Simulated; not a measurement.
A structure of BaB6 (CaB6 type start, 28-atom cell) (held in this type by symmetry, stable or not) off equilibrium:

```xyz
28
Lattice="4.2764 4.2764 4.2764 -4.2764 4.2764 -4.2764 -4.2764 4.2764 4.2764" Properties=species:S:1:pos:R:3 pbc="T T T"
Ba    -4.2764     4.2764     0.0000
Ba     0.0000     0.0000     0.0000
Ba     0.0000     4.2764     0.0000
Ba     0.0000     4.2764     4.2764
B     -0.8548     6.4146     2.1382
B     -0.8548     6.4146     6.4146
B     -5.1312     6.4146     2.1382
B     -0.8548     2.1382     2.1382
B     -3.4216     6.4146     2.1382
B      0.8548     2.1382     2.1382
B      0.8548     6.4146     2.1382
B      0.8548     6.4146     6.4146
B     -2.1382     7.6981     2.1382
B      2.1382     3.4216     2.1382
B     -2.1382     3.4216    -2.1382
B     -2.1382     3.4216     2.1382
B     -2.1382     5.1312     2.1382
B     -2.1382     5.1312    -2.1382
B      2.1382     5.1312     2.1382
B     -2.1382     9.4076     2.1382
B     -2.1382     6.4146     3.4216
B     -2.1382     6.4146    -0.8548
B     -2.1382     2.1382    -0.8548
B     -6.4146     6.4146    -0.8548
B     -2.1382     6.4146     0.8548
B     -2.1382     6.4146     5.1312
B     -6.4146     6.4146     0.8548
B     -2.1382     2.1382     0.8548
```

All values below come from r2SCAN (plane waves to 500 eV, PAW). Spin–orbit coupling is left out. Its k-point mesh 5×5×5, Fermi–Dirac width 0.05 eV.

### Question
What forces act on the atoms (eV/Å, in the order given), and what is the pressure?

### Answer
| atom | Fx | Fy | Fz |
|---|---|---|---|
| Ba1 | 0.000 | 0.000 | 0.000 |
| Ba2 | 0.000 | 0.000 | 0.000 |
| Ba3 | 0.000 | 0.000 | 0.000 |
| Ba4 | 0.000 | 0.000 | 0.000 |
| B5 | -1.229 | 0.000 | 0.000 |
| B6 | -1.229 | 0.000 | 0.000 |
| B7 | -1.229 | 0.000 | 0.000 |
| B8 | -1.229 | 0.000 | 0.000 |
| B9 | 1.229 | 0.000 | 0.000 |
| B10 | 1.229 | 0.000 | 0.000 |
| B11 | 1.229 | 0.000 | 0.000 |
| B12 | 1.229 | 0.000 | 0.000 |
| B13 | 0.000 | -1.229 | 0.000 |
| B14 | 0.000 | -1.229 | 0.000 |
| B15 | 0.000 | -1.229 | 0.000 |
| B16 | 0.000 | -1.229 | 0.000 |
| B17 | 0.000 | 1.229 | 0.000 |
| B18 | 0.000 | 1.229 | 0.000 |
| B19 | 0.000 | 1.229 | 0.000 |
| B20 | 0.000 | 1.229 | 0.000 |
| B21 | 0.000 | 0.000 | -1.229 |
| B22 | 0.000 | 0.000 | -1.229 |
| B23 | 0.000 | 0.000 | -1.229 |
| B24 | 0.000 | 0.000 | -1.229 |
| B25 | 0.000 | 0.000 | 1.229 |
| B26 | 0.000 | 0.000 | 1.229 |
| B27 | 0.000 | 0.000 | 1.229 |
| B28 | 0.000 | 0.000 | 1.229 |

Pressure: -2.25 GPa.
